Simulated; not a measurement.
Structure of liquid or glassy (it is in mid-quench) Ta$_{16}$O$_{42}$Zr (periodic cell): The frame is taken from the quench, at a set temperature of 1885 K (mean kinetic temperature of the ramp that ends there 1994 K), run with the CHGNet potential and a short-range wall. O atoms were pushed apart under 1.9 Å during the dynamics, to hinder bonds among them. The volume is set by the preparation, not predicted. It is a model cell: composition and starting density were chosen by hand, and all elements were melted together. The stretch lasted under a few ps.

```yaml
crystal:
  lattice:
    - [9.40426, 0.00000, 0.00000]
    - [0.00000, 9.40426, 0.00000]
    - [0.00000, 0.00000, 9.40426]
  atoms:
    - { symbol: Ta, position: [0.72961, 0.95323, 0.88825] }
    - { symbol: Ta, position: [0.62846, 0.26480, 0.62639] }
    - { symbol: Ta, position: [0.22386, 0.76039, 0.43697] }
    - { symbol: Ta, position: [0.20999, 0.29650, 0.98943] }
    - { symbol: Ta, position: [0.02514, 0.29553, 0.45915] }
    - { symbol: Ta, position: [0.01395, 0.77531, 0.91074] }
    - { symbol: Ta, position: [0.37911, 0.77300, 0.80356] }
    - { symbol: Ta, position: [0.85321, 0.03746, 0.56907] }
    - { symbol: Ta, position: [0.91602, 0.65485, 0.58703] }
    - { symbol: Ta, position: [0.92794, 0.50069, 0.14054] }
    - { symbol: Ta, position: [0.38650, 0.96428, 0.20754] }
    - { symbol: Ta, position: [0.73860, 0.04778, 0.24312] }
    - { symbol: Ta, position: [0.50293, 0.27139, 0.16588] }
    - { symbol: Ta, position: [0.60968, 0.54388, 0.91646] }
    - { symbol: Ta, position: [0.60801, 0.54914, 0.40256] }
    - { symbol: Ta, position: [0.27372, 0.12495, 0.63818] }
    - { symbol: O, position: [0.36602, 0.94794, 0.67939] }
    - { symbol: O, position: [0.93169, 0.92685, 0.84226] }
    - { symbol: O, position: [0.17931, 0.50243, 0.97635] }
    - { symbol: O, position: [0.02308, 0.77699, 0.42184] }
    - { symbol: O, position: [0.00809, 0.50121, 0.52084] }
    - { symbol: O, position: [0.71545, 0.59124, 0.55915] }
    - { symbol: O, position: [0.30682, 0.94173, 0.41141] }
    - { symbol: O, position: [0.02500, 0.32595, 0.04251] }
    - { symbol: O, position: [0.20323, 0.76809, 0.90200] }
    - { symbol: O, position: [0.92916, 0.38200, 0.31688] }
    - { symbol: O, position: [0.82443, 0.83978, 0.62347] }
    - { symbol: O, position: [0.17873, 0.55962, 0.28360] }
    - { symbol: O, position: [0.52933, 0.91564, 0.82290] }
    - { symbol: O, position: [0.70994, 0.23791, 0.22819] }
    - { symbol: O, position: [0.67040, 0.39728, 0.78221] }
    - { symbol: O, position: [0.71119, 0.08758, 0.73145] }
    - { symbol: O, position: [0.33357, 0.78210, 0.20914] }
    - { symbol: O, position: [0.48121, 0.69774, 0.99520] }
    - { symbol: O, position: [0.43405, 0.62108, 0.44960] }
    - { symbol: O, position: [0.47485, 0.37685, 0.94918] }
    - { symbol: O, position: [0.23934, 0.07932, 0.10906] }
    - { symbol: O, position: [0.53313, 0.48867, 0.19835] }
    - { symbol: O, position: [0.87609, 0.25478, 0.58606] }
    - { symbol: O, position: [0.21996, 0.27610, 0.49978] }
    - { symbol: O, position: [0.74928, 0.74922, 0.89013] }
    - { symbol: O, position: [0.90225, 0.07667, 0.37286] }
    - { symbol: O, position: [0.98096, 0.69760, 0.09044] }
    - { symbol: O, position: [0.77737, 0.45954, 0.03349] }
    - { symbol: O, position: [0.53635, 0.08141, 0.09005] }
    - { symbol: O, position: [0.60485, 0.36306, 0.45010] }
    - { symbol: O, position: [0.60289, 0.87420, 0.26337] }
    - { symbol: O, position: [0.21934, 0.73796, 0.64034] }
    - { symbol: O, position: [0.32140, 0.33683, 0.15817] }
    - { symbol: O, position: [0.79951, 0.59038, 0.26536] }
    - { symbol: O, position: [0.99186, 0.61903, 0.76195] }
    - { symbol: O, position: [0.19810, 0.16186, 0.81419] }
    - { symbol: O, position: [0.48249, 0.63537, 0.73058] }
    - { symbol: O, position: [0.05415, 0.08396, 0.58743] }
    - { symbol: O, position: [0.45105, 0.16441, 0.31496] }
    - { symbol: O, position: [0.44433, 0.23693, 0.65841] }
    - { symbol: O, position: [0.66951, 0.09609, 0.46656] }
    - { symbol: O, position: [0.83305, 0.00166, 0.04190] }
    - { symbol: Zr, position: [0.31731, 0.57469, 0.13227] }
```

Method: PBE, scalar-relativistic without spin-orbit coupling (plane waves to 420 eV, PAW). Sampling: the zone centre alone; Fermi-Dirac width 0.1 eV; no spin polarisation.

Question: What static pressure (without the ions' kinetic part) does the frame have on this sampling and cutoff?

Answer: 21.4 kbar

Question: List the forces that the calculation returns.

Answer: 
```
atom     Fx     Fy     Fz
----  -----  -----  -----
Ta1   -4.42  -3.20  -2.09
Ta2    3.33  -0.18   0.05
Ta3    0.04  -2.99   0.76
Ta4   -1.99  -1.17  -0.04
Ta5   -0.89   0.77   1.46
Ta6   -1.97  -5.92   0.33
Ta7    2.04   3.80  -1.82
Ta8    0.03  -1.02   0.10
Ta9   -1.36   1.41  -2.68
Ta10   0.60   1.81   3.61
Ta11   1.16   4.99   1.43
Ta12  -1.27  -1.59   0.77
Ta13   4.91   0.29   0.06
Ta14  -0.73  -0.83   0.23
Ta15  -0.05   2.62  -3.99
Ta16  -1.19  -2.82  -0.39
O17   -2.81   2.23  -1.54
O18    1.15   4.00  -3.01
O19    2.40  -0.28  -0.20
O20    0.84  -0.47   1.43
O21    1.56  -2.70  -0.15
O22    2.84   1.04   1.62
O23   -0.56   0.85  -0.54
O24    0.18  -2.24   0.51
O25    1.29   0.86   1.87
O26    0.90  -1.60  -2.70
O27    0.02   2.06  -1.11
O28    0.35   1.26   0.25
O29    2.10  -0.64   3.24
O30   -0.06   0.53  -1.14
O31    0.14  -0.07  -2.35
O32    1.02   1.49  -0.58
O33   -1.62  -2.53  -0.20
O34   -0.76  -1.78  -0.84
O35   -0.85   0.92  -0.67
O36   -0.04   1.31   0.67
O37    1.68  -0.73   0.07
O38   -0.16   0.25   0.30
O39   -2.19   1.32   1.07
O40    0.62   0.12  -0.47
O41   -0.24  -1.50   0.72
O42    0.83  -0.84  -2.30
O43    0.10   0.05  -0.37
O44   -2.96   0.49  -3.24
O45    0.64  -1.17  -1.96
O46   -0.30  -1.57   1.10
O47    0.38   3.24  -0.57
O48    0.60  -0.17  -2.63
O49   -5.32   1.64  -0.24
O50   -1.37   0.21   1.33
O51   -0.29   1.55   3.05
O52    0.45   2.08   1.84
O53    2.20  -3.27   0.44
O54    1.39  -1.12  -0.04
O55   -1.49  -1.34   1.08
O56   -1.05  -0.04   0.64
O57    0.59  -0.55   1.39
O58   -1.08   1.88   5.96
Zr59   0.63  -0.74   0.44
```
(forces in eV/Å)
